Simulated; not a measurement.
```xyz
13
Lattice="16.5000 0.0000 0.0000 0.0000 17.0000 0.0000 0.0000 0.0000 6.7865" Properties=species:S:1:pos:R:3 pbc="T T T"
Ag     5.8009     7.0861     6.7864
Ag     5.8009     9.9139     6.7864
Ag     6.5083     8.5000     2.3094
Ag     7.3792     6.9917     4.4771
Ag     7.3792    10.0083     4.4771
Ag     8.2500     5.6721     6.7865
Ag     8.2500     8.5000     0.0000
Ag     8.2500    11.3279     0.0000
Ag     9.1208     6.9917     2.3094
Ag     9.1208    10.0083     2.3094
Ag     9.9917     8.5000     4.4771
Ag    10.6991     7.0861     0.0001
Ag    10.6991     9.9139     0.0001
```

Method: PBE (plane waves to 420 eV, PAW). Mesh 1×1×10. No spin polarisation. Isolated but for its images some 11 Å away. A model structure. It keeps the symmetry and period of its start, so it need not be a minimum against all distortions. Values not marked SOC lack spin–orbit coupling. Buckling under compression is shut out by symmetry and the short period.

Say what this body is, and give its properties.

Bare Ag wire along [111], 13 atoms a period. An idealised model, cut from the bulk lattice.
- largest distance between nuclei across the axis = 5.66 Å
- energy over the bulk Ag = +724 meV/atom
- PBE gap = none (under 0.01 eV)
- work function (PBE) = 4.11 eV
- axial stiffness dF/dε = 29 nN
